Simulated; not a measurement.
# 3 layers of ZrS2, started at antiparallel, shifted by (1/3,2/3) (ZrS2 octahedral (1T); facing atoms over hollows or bridges)

Computed with PBE+D3(BJ) (plane waves to 420 eV, PAW). Scalar-relativistic, without spin–orbit coupling; PBE gaps are too small against experiment. Its k-point mesh 9×9×1, Fermi–Dirac width 0.01 eV. A dipole correction is on.

The gap between facing atomic planes is 2.90, 2.90 Å. The step of the vacuum level across the stack (top less bottom) comes out as -0.09 eV and the PBE gap over the mesh and listed points off it comes out as 1.01 eV, indirect (lowest direct gap 1.59 eV). The valence and conduction edges under the vacuum level of the lower face is 6.42 and 5.41 eV.

```yaml
crystal:
  lattice:
    - [3.64892, 0.00000, 0.00000]
    - [-1.82446, 3.16006, 0.00000]
    - [0.00000, 0.00000, 32.90000]
  atoms:
    - { symbol: S, position: [0.66667, 0.33333, 0.27905] }
    - { symbol: Zr, position: [0.00000, 0.00000, 0.32337] }
    - { symbol: S, position: [0.33333, 0.66667, 0.36757] }
    - { symbol: S, position: [0.66667, 0.33333, 0.45583] }
    - { symbol: Zr, position: [0.33333, 0.66667, 0.50001] }
    - { symbol: S, position: [0.00000, 0.00000, 0.54419] }
    - { symbol: S, position: [0.66667, 0.33333, 0.63243] }
    - { symbol: Zr, position: [0.00000, 0.00000, 0.67662] }
    - { symbol: S, position: [0.33333, 0.66667, 0.72093] }
```
